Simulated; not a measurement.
Worked example: self-consistent single point of InSe (P6_3/mmc, 16 atoms in the cell) in the unnamed code.

Computed with PBE, PAW files (plane waves; the unnamed code).

The change in words: 1 x 1 x 2 supercell, mesh divided and rounded up. Reference geometry:
```
CELL_PARAMETERS angstrom
      4.11812     0.00000     0.00000
     -2.05906     3.56640     0.00000
      0.00000     0.00000    17.75784
ATOMIC_POSITIONS crystal
  In 0.33333 0.66667 0.33030
  In 0.66667 0.33333 0.66970
  In 0.66667 0.33333 0.83030
  In 0.33333 0.66667 0.16970
  Se 0.33333 0.66667 0.59732
  Se 0.66667 0.33333 0.40268
  Se 0.66667 0.33333 0.09732
  Se 0.33333 0.66667 0.90268
```

Reference input (self-consistent single point, DFT, PBE, plane waves, PAW files): basis.ecutwfc = 420 eV; kpoints.mp_grid.grid = 5 5 1; hamiltonian.xc = pbe; hamiltonian.pseudopotentials = {kind: paw} (the program's default PAW files); scf.occupations.method = fermi_dirac; scf.occupations.width = 0.01 eV. This run's input differs from it in these lines:

Unnamed-code input:
```diff
@@ -5,12 +5,20 @@
     - [-2.059059, 3.566396, 0.000000]
-    - [0.000000, 0.000000, 17.757838]
+    - [0.000000, 0.000000, 35.515676]
   atoms:
-    - { symbol: In, position: [0.333333, 0.666667, 0.330300] }
-    - { symbol: In, position: [0.666667, 0.333333, 0.669700] }
-    - { symbol: In, position: [0.666667, 0.333333, 0.830300] }
-    - { symbol: In, position: [0.333333, 0.666667, 0.169700] }
-    - { symbol: Se, position: [0.333333, 0.666667, 0.597320] }
-    - { symbol: Se, position: [0.666667, 0.333333, 0.402680] }
-    - { symbol: Se, position: [0.666667, 0.333333, 0.097320] }
-    - { symbol: Se, position: [0.333333, 0.666667, 0.902680] }
+    - { symbol: In, position: [0.333333, 0.666667, 0.165150] }
+    - { symbol: In, position: [0.333333, 0.666667, 0.665150] }
+    - { symbol: In, position: [0.666667, 0.333333, 0.334850] }
+    - { symbol: In, position: [0.666667, 0.333333, 0.834850] }
+    - { symbol: In, position: [0.666667, 0.333333, 0.415150] }
+    - { symbol: In, position: [0.666667, 0.333333, 0.915150] }
+    - { symbol: In, position: [0.333333, 0.666667, 0.084850] }
+    - { symbol: In, position: [0.333333, 0.666667, 0.584850] }
+    - { symbol: Se, position: [0.333333, 0.666667, 0.298660] }
+    - { symbol: Se, position: [0.333333, 0.666667, 0.798660] }
+    - { symbol: Se, position: [0.666667, 0.333333, 0.201340] }
+    - { symbol: Se, position: [0.666667, 0.333333, 0.701340] }
+    - { symbol: Se, position: [0.666667, 0.333333, 0.048660] }
+    - { symbol: Se, position: [0.666667, 0.333333, 0.548660] }
+    - { symbol: Se, position: [0.333333, 0.666667, 0.451340] }
+    - { symbol: Se, position: [0.333333, 0.666667, 0.951340] }
 basis:
```

Output, abridged:

```
SCF iter   1: F=—  HF=-88554.244187 eV  |F-HF|=—  |Δ(HF+E_count)|=         —  Δρ=4.65e-2  dr2=5.67e1  ethr=3.10e-3  ⟨swp⟩=6.0  Hψ=2721  notcnv=0  defer=7
all-band conjugate gradients solve this SCF's bands
preconditioner: auto → Resta (q_TF=auto, 2.384 Å⁻¹)
SCF iter   2: F=—  HF=-88545.102939 eV  |F-HF|=—  |Δ(HF+E_count)|=    9.14e0  Δρ=1.91e-2  dr2=2.78e0  ethr=3.10e-3  ⟨swp⟩=4.8  Hψ=1316  notcnv=0  defer=80
   [... lines left out ...]
SCF iter   7: F=—  HF=-88544.310835 eV  |F-HF|=—  |Δ(HF+E_count)|=   1.51e-4  Δρ=5.65e-5  dr2=7.53e-5  ethr=5.74e-7  ⟨swp⟩=2.0  Hψ=775  notcnv=0  defer=80
SCF iter   8: F=—  HF=-88544.311001 eV  |F-HF|=—  |Δ(HF+E_count)|=   1.66e-4  Δρ=1.30e-5  dr2=1.21e-6  ethr=3.24e-8  ⟨swp⟩=2.0  Hψ=836  notcnv=0  defer=80
SCF iter   9: F=—  HF=-88544.311004 eV  |F-HF|=—  |Δ(HF+E_count)|=   3.21e-6  Δρ=6.54e-6  dr2=3.26e-7  ethr=4.31e-11  ⟨swp⟩=12.8  Hψ=4166  notcnv=0
SCF iter  10: F=-88544.311004 eV  HF=-88544.311004 eV  |F-HF|=3.20e-8  |Δ(HF+E_count)|=   5.89e-8  Δρ=1.62e-6  dr2=1.32e-8  ethr=4.31e-11  ⟨swp⟩=4.6  Hψ=2345  notcnv=0
SCF 1 converged in 10 iterations: F = -88544.311004 eV  dr2 = 1.32e-8
Free energy (F): -88544.311004 eV
Internal energy: -88544.311004 eV  (E = F + TS)
E sigma→0 (E₀):  -88544.311004 eV
Fermi energy:    5.905490 eV
--- Forces (eV/Å), atoms counted from 1 ---
  atom   1  In     0.00000000    -0.00000000     0.06487562
  atom   2  In    -0.00000000    -0.00000000     0.06487562
  atom   3  In    -0.00000000     0.00000000    -0.06487562
  atom   4  In    -0.00000000     0.00000000    -0.06487562
  atom   5  In    -0.00000000    -0.00000000     0.06487562
  atom   6  In    -0.00000000     0.00000000     0.06487562
  atom   7  In     0.00000000    -0.00000000    -0.06487562
  atom   8  In     0.00000000    -0.00000000    -0.06487562
  atom   9  Se     0.00000000    -0.00000000     0.19857993
   [... lines left out ...]
  atom  16  Se    -0.00000000    -0.00000000    -0.19857993
--- Stress (GPa, compression-positive) ---
       -0.794221       0.000000       0.000000
        0.000000      -0.794221       0.000000
        0.000000       0.000000      -0.801191
  P = ⅓ Tr σ = -0.7965 GPa (-7.965 kbar)
  The stress holds the Pulay correction. Without it, at fixed plane waves, as pw.x and ABINIT print it: P = -0.8127 GPa
```

The run converged in 10 iterations. Against the reference run the free energy falls by 2.4 meV/atom, the pressure moves little (-0.79 to -0.80 GPa), the largest force goes from 0.208 to 0.199 eV/Å and the gap on the mesh moves little (0.397 to 0.399 eV). The crystal is the same in both runs. The mesh stays 5 x 5 x 1 while the cell doubles along c, so k-points are sampled twice as densely in that direction, and the changes show that one k-point along c was not fully converged in the reference run.

The starting cell comes from a database of computed structures (which also holds hypothetical and non-ambient phases and stackings), without a prior relaxation at this level. Its lattice was rescaled by a random factor within 2.5 % of one. The unnamed code's pressure includes its estimate of the finite-basis (Pulay) stress.
